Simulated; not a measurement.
Cost and result by functional for the surface energy of the (100) surface of rutile GeO2 in its 1x1 cell (cut with top plane O, bottom plane O), outermost plane spacing 0.87 Å in the ideal cut, in the program (plane waves, PAW). Single points on the PBE structure, on one kind of machine; costs are rough ratios of the slab run's core time (references not counted) to the cheapest single point. r2SCAN's cost holds its higher cutoff (500 against 420 eV). Differences are taken against HSE06 for comparison alone: no measured value is at hand, so the table doesn't rank accuracy. HSE06 ran on a coarser k-mesh, 5x4x1, which lowers its cost; what the mesh does to its surface energy wasn't tested.

Model: 15-atom slab, Ge5O10, 10.7 Å thick at the start, 9x6x1 mesh, Fermi-Dirac 0.025 eV, dipole correction, all atoms relaxed; symmetry of the start imposed; no spin, no spin-orbit, no U. These notes are the PBE run's.

```tsv
functional	relative cost	surface energy (J/m²)	less HSE06 (J/m²)
PBEsol	1	1.05	0.00
LDA	1	1.34	0.28
RPBE	1	0.49	-0.56
r2SCAN	2	1.19	0.14
HSE06	9	1.05	0.00
PBE (the relaxed run's value)	–	0.77	-0.28
```

The values span 0.84 J/m², while the single points' costs differ by a factor of roughly 9. Differences are of unrounded values.

The program is a code for electronic structure.
